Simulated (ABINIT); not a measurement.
A short convergence ladder for Sc (P-3m1, 2 atoms in the cell)

```yaml
crystal:
  lattice:
    - [1.65996, -2.87514, 0.00000]
    - [1.65996, 2.87514, 0.00000]
    - [0.00000, 0.00000, 5.28581]
  atoms:
    - { symbol: Sc, position: [0.33333, 0.66667, 0.25946] }
    - { symbol: Sc, position: [0.66667, 0.33333, 0.75000] }
```

Base method: PBE, norm-conserving pseudopotentials (PseudoDojo nc-sr-05 PBE standard) (plane waves; ABINIT).

Base settings: pseudos = [Sc.upf]; ecut = 39 Ha; ixc = 11; occopt = 3; tsmear = 0.00367493 Ha; ngkpt = 5 5 3; nshiftk = 1; shiftk = 0 0 0; potentials = PseudoDojo nc-sr-05 PBE standard; nband = 16.

The count of work is k-points × plane waves × bands × iterations; it is no time. 

**The k-point mesh**

The second cell is the first with its lattice scaled by 0.98.

Only quantities that move along the ladder and can be compared are tabulated.

```tsv
ngkpt	free energy less the last step's (meV/atom)	energy of the compressed cell less the first (meV/atom)	pressure (GPa)	largest difference of a force vector from the last step's (eV/Å)	count of work / last
2 2 1	-337.09	-71.45	-8.29	0.026	0.050
3 3 2	61.80	1.69	-1.37	0.007	0.28
4 4 2	-18.92	9.09	-0.76	0.009	0.53
5 5 3	0.00	9.02	-0.71	0.000	1.0
```

Coarsest ngkpt that holds the pressure within 0.5 GPa of the last step, with all finer ones: 4 4 2; the step before is off by 0.66 GPa.

Coarsest ngkpt that holds the forces within 0.02 eV/Å of the last step, with all finer ones: 3 3 2, at 0.28 of the last step's count of work; the step before is off by 0.026 eV/Å.

Coarsest ngkpt that holds the free energy within 5 meV/atom: not settled: the last two steps still differ by 19 meV/atom, over half the tolerance, so the ladder does not show it.

On the base run: the starting cell has typed, rounded lattice constants, without a prior relaxation at this level. Its lattice was rescaled by up to half a per cent. One atom was moved a little off its site on purpose. Without a gap this mesh is coarse (it stands for a supercell whose shortest vector is 16 Å).
